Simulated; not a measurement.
## Response to strain in WC

Start from WC (space group P-6m2, No. 187; relaxed with 0.1 eV smearing).

```xyz
2
Lattice="2.9225 0.0000 0.0000 -1.4612 2.5309 0.0000 0.0000 0.0000 2.8462" Properties=species:S:1:pos:R:3 pbc="T T T"
W      0.0000     0.0000     0.0000
C      1.4612     0.8436     1.4231
```

Cartesian axes are those of the cell as printed.

Strains are applied to the cell and any free atomic positions relax; under biaxial strain the out-of-plane vector relaxes too; under stress the whole cell relaxes.

Computed with Kohn–Sham DFT with the PBE functional, run with PAW and 420 eV plane waves, no spin-orbit coupling.

```csv
case,space group,shortest interatomic distance
base,P-6m2 (No. 187),2.207 Å
"biaxial strain +2.15 %, plane normal [001], relaxed out of plane",P-6m2 (No. 187),(withheld)
"biaxial strain +4.29 %, plane normal [001], relaxed out of plane",P-6m2 (No. 187),(withheld)
isotropic strain −0.59 %,P-6m2 (No. 187),2.194 Å
isotropic strain −0.52 %,P-6m2 (No. 187),2.196 Å
isotropic strain +2.58 %,P-6m2 (No. 187),2.264 Å
isotropic strain +5.47 %,P-6m2 (No. 187),2.328 Å
uniaxial strain ε_xx = +2.72 %,Amm2 (No. 38),(withheld)
uniaxial strain ε_xx = +5.48 %,Amm2 (No. 38),(withheld)
"uniaxial stress, 2 GPa tension along x",Amm2 (No. 38),2.207 Å
```

### Question
What belongs in the blanks?

### Answer

- biaxial strain +2.15 %, plane normal [001], relaxed out of plane, shortest interatomic distance: 2.228 Å
- biaxial strain +4.29 %, plane normal [001], relaxed out of plane, shortest interatomic distance: 2.251 Å
- uniaxial strain ε_xx = +2.72 %, shortest interatomic distance: 2.213 Å
- uniaxial strain ε_xx = +5.48 %, shortest interatomic distance: 2.217 Å

Stability under load was not tested beyond the relaxation. The final runs are not spin-polarised.
